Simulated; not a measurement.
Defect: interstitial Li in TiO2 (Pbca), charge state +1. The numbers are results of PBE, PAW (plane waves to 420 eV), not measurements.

Cell of 96 host sites held at the relaxed PBE lattice; the Γ point alone; Fermi-Dirac width 0.01 eV, spin-restricted; finite-size errors left in. Energies are static. The charge state is imposed; whether it is stable for some Fermi level was not computed. Sites that were not tried may lie lower.

Barriers: single points on a 2×2×2 k-point mesh shifted by half a step at the bands' geometries.

A. Li moves alone to another site; the atom moves 3.00 Å along (0.50, 0.00, -0.28) of the unit cell; the moving atom starts with neighbours O at 1.83, O at 1.87, O at 1.99, O at 2.04, O at 2.23 Å and ends with O at 1.83, O at 1.87, O at 1.99, O at 2.04, O at 2.23 Å; saddle order not checked.
B. Li moves alone to another site; the atom moves 2.14 Å along (0.10, 0.18, 0.22) of the unit cell; the moving atom starts with neighbours O at 1.83, O at 1.87, O at 1.99, O at 2.04, O at 2.23 Å and ends with O at 1.83, O at 1.87, O at 1.99, O at 2.04, O at 2.23 Å; saddle order not checked, on a symmetry element.

A band can be held on a symmetry element, so unchecked saddle points there may be too high.

Question: Put the candidates in order of forward barrier, lowest first, for PBE, PAW.

Answer: B (0.16 eV), A (0.71 eV)
